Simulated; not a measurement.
Structures of equal composition on the (111)A surface of zinc-blende GaAs (Ga plane on top): 2x2 O adatom at H3; 2x2 O adatom at T4. The slabs share one bottom face, and each structure is named by its start. These are constructed structures in small cells; real faces may alloy, dewet or reconstruct in larger ones, and not all known structures of the face are among them. Slabs of about 14 Å with all that they carry, Fermi-Dirac smearing of 0.025 eV. Bottom of the slabs: H caps. Relaxed from the named starts with such symmetry as they have, on meshes of like density; energies extrapolated to zero smearing; no spin-orbit coupling, no U. Spin-polarised runs, if any, are marked in brackets, and their order is one that fits the cell; the others ran without spin. Where a second, spin-polarised start was run, the lower counts.

Host crystal: zinc-blende GaAs, with a band gap (PBE, scalar-relativistic without spin-orbit coupling).

Method: PBE (plane waves to 420 eV, PAW).

Q: Order them by energy per 1x1 cell (lowest first) at the level PBE.

A: 2x2 O adatom at T4 (0.000 eV (2 Ga–O bonds formed; 1 As–O bonds broke) [spin start, no net moment], no gap over 0.04 eV on the mesh), 2x2 O adatom at H3 (0.122 eV [spin, 0.7 μB a cell], no gap over 0.04 eV on the mesh)
